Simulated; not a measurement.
We look at the formation energy of Ni(HO)2 (P-3m1) from the elements. Reaction: Ni (fcc) + H2 (gas) + O2 (gas) → Ni(HO)2 (P-3m1). The sign is products less reactants. The value is per atom of the solid.

Ni(HO)2 (P-3m1), 5 atoms in the cell; this is a cell whose start was taken from, or built on, an entry of a structure database, and that this text hasn't matched to a measured one; spin state with PBE: net moment 2.0 μB a cell, k-point mesh 12×12×8 on the run's own vectors.
```yaml
crystal:
  lattice:
    - [3.15267, 0.00000, 0.00000]
    - [-1.57633, 2.73029, 0.00000]
    - [0.00000, 0.00000, 4.44875]
  atoms:
    - { symbol: Ni, position: [0.00000, 0.00000, 0.00000] }
    - { symbol: H, position: [0.33333, 0.66667, 0.55709] }
    - { symbol: H, position: [0.66667, 0.33333, 0.44291] }
    - { symbol: O, position: [0.33333, 0.66667, 0.77591] }
    - { symbol: O, position: [0.66667, 0.33333, 0.22409] }
```

Ni (fcc, Fm-3m), 1 atom in the cell; spin state with PBE: net moment 0.6 μB a cell, k-point mesh 30×30×30 on the run's own vectors. Conventional cell: a = b = c = 3.480 Å, α = β = γ = 90.00°.

An isolated H2 molecule (singlet) in a box of 11 × 11 × 13 Å.

An isolated O2 molecule (triplet) in a box of 11 × 11 × 13 Å.

All numbers come from an electronic-structure code, plane waves with PAW, the program's default PAW set, cutoff 420 eV. The structures are at rest with PBE+D3(BJ); other levels are single points on them. Neutral cells; Fermi-Dirac smearing of at most 0.10 eV in the solids, energies taken to zero width. The lattices are those relaxed with PBE+D3(BJ), so at other levels the solids can be strained. A dispersion term (D3(BJ), or D4 for r2SCAN) was computed beside these levels and is taken off wherever the name lacks it. Static lattices, no vibrational contributions. The structures are the rest points that the relaxations reached, not proven lowest. The d electrons get no Hubbard U. No search over spin orders was made beyond those shown. Where moments are parallel, another order may lie lower.

Problem. Estimate the value that PBE returns for this input.

Solution. -0.82 eV/atom, for Ni (fcc) + H2 (gas) + O2 (gas) → Ni(HO)2 (P-3m1).
